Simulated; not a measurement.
SiH3 on the 1x1 (111) surface of fcc Al, one in a 2x2 cell, started at the site 'bridge Al-Al (span 2.9 Å)'

Level of theory: r2SCAN, at the PBE geometry (plane waves to 500 eV, PAW).

Set-up: 20 atoms, 7.0 Å thick at the start under the adsorbate (thin: gaps and levels are the slab's own); mesh 6x6x1; 0.1 eV smearing; dipole correction on; single point; no symmetry held, on the structure that PBE left; spin-polarised, no spin-orbit, no U, no dispersion correction. The starting moment vanished. The program's check for a lower electronic state was not made. At the end it is bonded to Al. In PBE it is, or lies within 0.03 eV of, the lowest of the starts that converged; the order may differ at this level.

- adsorption energy against SiH4(g) − ½ H2(g) at the same level = 0.012 eV
- work function of the top face = 4.95 eV
- change of the work function = 0.87 eV
- change of the step from the bottom to the top vacuum level, against the clean slab = 0.89 eV
- height of the binding atom over the mean of the host atoms within 0.3 Å of the top one = 2.504 Å
- magnetic moment of the cell = 0.00 μB
- nearest host atoms of the binding atom = Al at 2.50 Å, Al at 4.02 Å, Al at 4.02 Å
- note = in the relaxation the adsorbate left its starting site by 1.4 Å
- cost = roughly 8 core-minutes

A negative adsorption energy means that the adsorbate is more stable on the surface than in its reference.
